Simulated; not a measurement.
PbF2, response to strain

Consider PbF₂ in the fluorite structure (space group Fm-3m, No. 225; a = 6.0007 Å).

Strains are applied to the cell and any free atomic positions relax.

Level of theory: DFT with PBE, PAW potentials and a 420 eV plane-wave cutoff, scalar-relativistic without spin-orbit coupling.

Notes on the quantities. energy relative to the base: free energy F.

```tsv
isotropic strain (%)	energy relative to the base (meV/atom)
-3	34.0
-2.5	23.2
-1.5	8.0
-0.5	0.9
0	0.0
0.5	0.8
1	3.2
2.5	?
3	27.1
```

Q: Fit ΔE = Aε² + Bε³ (ε in %) to the rows shown and predict the withheld row.

A: Least squares on the printed values gives A = 3.39 and B = -0.13 meV/atom (largest residual 0.1 meV/atom); this predicts 19.2 meV/atom, and the run gives 19.2 meV/atom, in agreement.

No phonon test of stability was made.
